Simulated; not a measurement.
## A constructed model of the (100) surface of silicon, from a spin-polarised start, top plane replaced by bridging Se, 1x1 (bottom of the slab: monofluoride dimers)

The numbers are results of PBE (plane waves to 420 eV, PAW), not measurements.

Set-up: 18 atoms, 11.1 Å thick at the start with caps and adatoms (thin: gaps and levels are the slab's own); mesh 4x7x1; 0.025 eV smearing; dipole correction on; 4 atoms held, the rest relaxed; held to the start's symmetry, so lower structures may exist; spin-polarised from one start with parallel moments (other orders not tried), no spin-orbit, no U. The energy released is for the whole cell, counted from the constructed start, and includes the relaxation of the fluorinated bottom, so it isn't the Se face's alone. It is one candidate, not shown to be the stable structure of the face.

```
Item                                                    Value
-----------------------------  ------------------------------
energy released by relaxation                         0.39 eV
magnetic moment of the cell                           0.00 μB
cost                           around 13 core-minutes (rough)
```
